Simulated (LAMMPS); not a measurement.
Film growth with the substrate temperature varied; first case: 160 Hg and 160 Te atoms arriving one at a time, 3 ps apart with 0.2 eV each, on 1046 Å² of the (001) face of HgTe (zinc blende) held at 190 K.

Model: classical MD, pair style sw, file CdTeZnSeHgS0.sw; code LAMMPS.

```tsv
T (K)	crystalline share	film	roughness	height	below the old surface
190	0.54	partly crystalline	1.5 Å	10 Å	3 of 317
330	0.79	crystalline	2.1 Å	10 Å	6 of 314
480	0.89	crystalline	2.4 Å	10 Å	9 of 296
620	0.84	crystalline	2.1 Å	9.3 Å	16 of 284
```

Caution: growth rates of MD are many orders above those of real deposition.

Caution: the face is polar, and the substrates differ in more than temperature. The one at 190 K has as many Te as Hg atoms, while the hotter ones lack a layer of Te (with the film, 408 Hg and 409 Te atoms at 190 K, but 406 Hg and 358 Te at 330 K). The species on top may therefore differ too, so the step from 190 K to 330 K can't be put down to temperature alone.
